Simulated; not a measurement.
Rh: response to strain

Consider Rh in the fcc (Cu type) structure (space group Fm-3m, No. 225; a = 3.8015 Å; relaxed with 0.1 eV smearing). Axes: x, y, z lie along the cube axes.

Strains are applied to the cell and any free atomic positions relax; under biaxial strain the out-of-plane vector relaxes too.

The values are results of DFT with r2SCAN, PAW potentials and a 500 eV plane-wave cutoff, without spin-orbit coupling, not measurements.

Candidates:
(a) biaxial strain −3.00 %, plane normal [001], relaxed out of plane
(b) biaxial strain −0.50 %, plane normal [001], relaxed out of plane
(c) biaxial strain −2.50 %, plane normal [001], relaxed out of plane

Notes on the quantities. energy relative to the base: free energy F.

**Question.** Order them by energy relative to the base, highest first.

**Answer.** (a) biaxial strain −3.00 %, plane normal [001], relaxed out of plane (+40 meV/atom), (c) biaxial strain −2.50 %, plane normal [001], relaxed out of plane (+27 meV/atom), (b) biaxial strain −0.50 %, plane normal [001], relaxed out of plane (+1.0 meV/atom)

Whether these cells are dynamically stable was not tested. The final runs are not spin-polarised.
